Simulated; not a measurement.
Start from Na2S in the anti-fluorite structure (space group Fm-3m, No. 225; a = 6.5014 Å).

Structures relaxed with PBEsol/PAW, scalar-relativistic without spin-orbit coupling.

Base:

Simulated powder pattern, Cu Kα, λ = 1.54184 Å (kinematic, ideal powder, no thermal factors, no anomalous dispersion; the 14 strongest lines at most, above 2 %, up to 2θ = 90°):

```tsv
2θ (°)	I/Imax (%)	hkl
23.70	47	(111)
27.44	4.5	(200)
39.19	100	(220)
46.32	18	(311)
56.63	15	(400)
62.24	7.1	(331)
71.03	29	(422)
76.07	5.4	(511)
84.25	8.6	(440)
89.10	5.7	(531)
```

One thing is altered: an isotropic linear strain of +0.50 %, atoms relaxed at fixed cell.

Q: How do the reflections move or split?

A: 
Simulated powder pattern, Cu Kα, λ = 1.54184 Å (kinematic, ideal powder, no thermal factors, no anomalous dispersion; the 14 strongest lines at most, above 2 %, up to 2θ = 90°):

| 2θ (°) | I/Imax (%) | hkl |
|---|---|---|
| 23.58 | 47 | (111) |
| 27.30 | 4.5 | (200) |
| 38.99 | 100 | (220) |
| 46.07 | 18 | (311) |
| 56.32 | 15 | (400) |
| 61.90 | 7.2 | (331) |
| 70.62 | 29 | (422) |
| 75.63 | 5.4 | (511) |
| 83.74 | 8.6 | (440) |
| 88.54 | 5.7 | (531) |

The indices refer to the base's conventional cell; one index is shown for lines that coincide.

Whether these cells are dynamically stable was not tested.
